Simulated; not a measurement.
# How far to go with the k-point mesh: the (100) slab of ZrN (cut from a parent of space group no. 225; 8 atoms in the cell)

```xyz
8
Lattice="3.2288 0.0000 0.0000 -3.2288 3.2288 0.0000 0.0000 0.0000 20.8494" Properties=species:S:1:pos:R:3 pbc="T T T"
N      0.0000     0.0000     7.0000
N     -1.6144     1.6144     9.2831
N      0.0000     0.0000    11.5662
N     -1.6144     1.6144    13.8494
Zr     0.0000     0.0000     9.2831
Zr    -1.6144     1.6144     7.0000
Zr     0.0000     0.0000    13.8494
Zr    -1.6144     1.6144    11.5662
```

Computed with PBE (plane waves, PAW).

Base settings: basis.ecutwfc = 420 eV; kpoints.mp_grid.grid = 13 13 1; hamiltonian.xc = pbe; hamiltonian.pseudopotentials = {kind: paw} (the program's default PAW files); scf.occupations.method = gaussian; scf.occupations.width = 0.1 eV.

Only quantities that move along the ladder and can be compared are tabulated.

The count of work is k-points × plane waves × bands × iterations; it is no time. Core times come from one kind of shared machine, to one figure; runs under 30 s give none.

The starting cell has typed, rounded lattice constants, without a prior relaxation at this level. The slab is cut from that crystal, and its faces are unrelaxed. Its lattice was rescaled by up to half a per cent. Spin polarisation is off, though cut faces can carry moments; the slab shows no gap. In the base run, forces exceed 1 eV/Å.

| kpoints.mp_grid.grid | free energy less the last step's (meV/atom) | largest difference of a force vector from the last step's (eV/Å) | count of work / last | core time / last (rough) |
|---|---|---|---|---|
| 3 3 1 | 8.37 | 0.516 | 0.016 | – |
| 4 4 1 | 2.25 | 0.253 | 0.039 | – |
| 5 5 1 | 2.26 | 0.151 | 0.039 | – |
| 6 6 1 | -1.49 | 0.089 | 0.053 | – |
| 7 7 1 | -2.39 | 0.091 | 0.059 | – |
| 8 8 1 | 1.59 | 0.040 | 0.079 | – |
| 9 9 1 | -2.33 | 0.038 | 0.089 | – |
| 10 10 1 | -0.40 | 0.107 | 0.11 | – |
| 12 12 1 | -0.77 | 0.064 | 0.17 | – |
| 13 13 1 | -0.89 | 0.045 | 0.17 | – |
| 14 14 1 | 0.07 | 0.020 | 0.19 | – |
| 17 17 1 | -0.28 | 0.013 | 0.27 | – |
| 19 19 1 | 0.04 | 0.014 | 0.29 | – |
| 23 23 1 | -0.07 | 0.009 | 0.46 | 0.4 |
| 27 27 1 | 0.07 | 0.004 | 0.55 | 0.6 |
| 31 31 1 | 0.08 | 0.005 | 0.72 | 0.8 |
| 37 37 1 | 0.00 | 0.000 | 1.0 | 1 |

Coarsest kpoints.mp_grid.grid that holds the free energy within 0.5 meV/atom of the last step, with all finer ones: 14 14 1, at 0.19 of the last step's count of work; the step before is off by 0.89 meV/atom.

Coarsest kpoints.mp_grid.grid that holds the forces within 0.01 eV/Å of the last step, with all finer ones: 23 23 1, at about 0.4 of the last step's time; the step before is off by 0.014 eV/Å.

Two neighbours can agree and both be off: 4 4 1 and 5 5 1 differ by 0.01 meV/atom in the free energy, yet lie about 2.3 meV/atom from the last step.

Keys are those of the program.
